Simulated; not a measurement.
Related cells compared by their band gap.

Cell A: NaCl2 (fluorite, Fm-3m), 3 atoms in the cell; this is a structure built by hand that this text hasn't matched to a measured one, k-point mesh 10×10×10 on the run's own vectors.
```
CELL_PARAMETERS angstrom
      0.00000     3.35570     3.35570
      3.35570     0.00000     3.35570
      3.35570     3.35570     0.00000
ATOMIC_POSITIONS crystal
  Na 0.00000 0.00000 0.00000
  Cl 0.25000 0.25000 0.25000
  Cl 0.75000 0.75000 0.75000
```

Cell B: MgCl2 (fluorite, Fm-3m), 3 atoms in the cell; this is a structure built by hand that this text hasn't matched to a measured one, k-point mesh 10×10×10 on the run's own vectors.
```
MgCl2
1.0
    0.00000     3.18577     3.18577
    3.18577     0.00000     3.18577
    3.18577     3.18577     0.00000
Mg Cl
1 2
Direct
  0.00000   0.00000   0.00000
  0.25000   0.25000   0.25000
  0.75000   0.75000   0.75000
```

Computed with an electronic-structure code (plane waves, PAW), the program's default PAW set, cutoff 420 eV, 500 eV for r2SCAN. The structures are at rest with PBE; other levels are single points on them. HSE06 runs on coarser k-point meshes, which give the PBE gaps of the finer ones within 0.03 eV. Some cells are metallic or hold partly filled levels, where a hybrid on a coarse mesh is less sure. Neutral cells; Fermi-Dirac smearing of at most 0.05 eV in the solids, energies taken to zero width. The lattices are those relaxed with PBE, so at other levels the solids can be strained, which adds to the spread. A dispersion term ran beside these levels; it doesn't touch the electrons. Gaps are highest filled to lowest empty Kohn-Sham level on the run's k-point mesh, states of defects and surfaces included; edges off the mesh make the true gap smaller, and under 0.08 eV counts as none.

Problem. What does HSE06 give for the band gap of each cell (eV)?

Solution. 
```
system  HSE06
------  -----
A        none
B        4.51
```

With HSE06 the value of B exceeds that of A by 4.51 eV. Cell A has an odd number of electrons, one too few per formula unit to fill the chlorine p bands. Its runs were given no starting moments, so a lower magnetic state isn't ruled out.

Problem. Does the picture change with the functional?

Solution. 
| cell | PBE | r2SCAN |
|---|---|---|
| A | none | none |
| B | 3.24 (indirect) | 4.08 (indirect) |

With PBE the value of B exceeds that of A by 3.24 eV. With r2SCAN the value of B exceeds that of A by 4.08 eV.

The program is a quantum-chemistry and plane-wave code.
